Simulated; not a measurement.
# Alloy series in InAs

The parent structure is InAs in the zinc blende structure (space group F-43m, No. 216).

InAs is modelled in the cubic space group F-43m (No. 216), the zinc blende structure, Pearson symbol cF8. Lattice parameters: a = b = c = 6.1091 Å, α = β = γ = 90.00°. As on 4c is coordinated by 4 In at 2.645 Å (tetrahedral). In on 4a is surrounded by 4 As at 2.645 Å (tetrahedral). (Neighbours: up to the widest gap in distance over summed covalent radii, below 1.35, at either atom; cation-cation and far metal-metal contacts left out.)
(The calculation used a cell of 2 atoms; values per cell refer to that cell.)

The other end (x = 1) is GaAs in the zinc blende structure (space group F-43m, No. 216): 22.75 Å³/atom, gap 0.96 eV (both with r2SCAN).

Ga replaces a fraction x of In; each row is one arrangement (x, atoms in the cell, starting space group or random), fully relaxed.

Levels (PAW): r2SCAN (500 eV, no SOC); HSE06 (420 eV, scalar-relativistic without spin-orbit coupling).

Band gaps by level, all at the geometries relaxed with r2SCAN:

```json
[
 {"case": "base", "r2SCAN": "0.08 eV", "HSE06": "0.36 eV"},
 {"case": "x(Ga) = 0.25, 8 atoms, P-4m2", "r2SCAN": "0.16 eV", "HSE06": "0.46 eV"},
 {"case": "x(Ga) = 0.5, 8 atoms, Cm", "r2SCAN": "0.35 eV", "HSE06": "0.67 eV"}
]
```

Single points use the geometry relaxed with r2SCAN. These are small ordered cells, not random alloys; other orderings at the same x differ. No phonon test of stability was made. The zero or small gap of In3GaAs4 and InAs can change with the level of theory.
